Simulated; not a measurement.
Coverage and cell size: H on the (0001) surface of TiB2 (cut with top plane 2 B), one adsorbate a cell (1x1 at 8 Å², 2x2 at 32 Å²). Symmetry holds H sideways over its starting site, which needn't be a minimum. Energies against ½ H2(g), without zero-point or thermal terms.

Calculation: PBE (plane waves to 420 eV, PAW).

```
site, area an adsorbate        atoms  E_ads (eV)  height (Å)  Δ work function (eV)                              rough cost
-----------------------------  -----  ----------  ----------  --------------------  --------------------------------------
over Ti at depth 1.5 Å, 8 Å²      12         ___        0.47                 -1.32  about 40 core-seconds (a rough figure)
over Ti at depth 1.5 Å, 32 Å²     45         ___        0.57                 -0.09           around 5 core-minutes (rough)
top B, 8 Å²                       12         ___        1.32                 -1.42                 roughly 70 core-seconds
top B, 32 Å²                      45       -0.89        1.33                 -0.39             very roughly 5 core-minutes
```

What belongs in the gaps?


- over Ti at depth 1.5 Å, 8 Å², E_ads (eV): 1.01
- over Ti at depth 1.5 Å, 32 Å², E_ads (eV): 0.75
- top B, 8 Å², E_ads (eV): -0.64
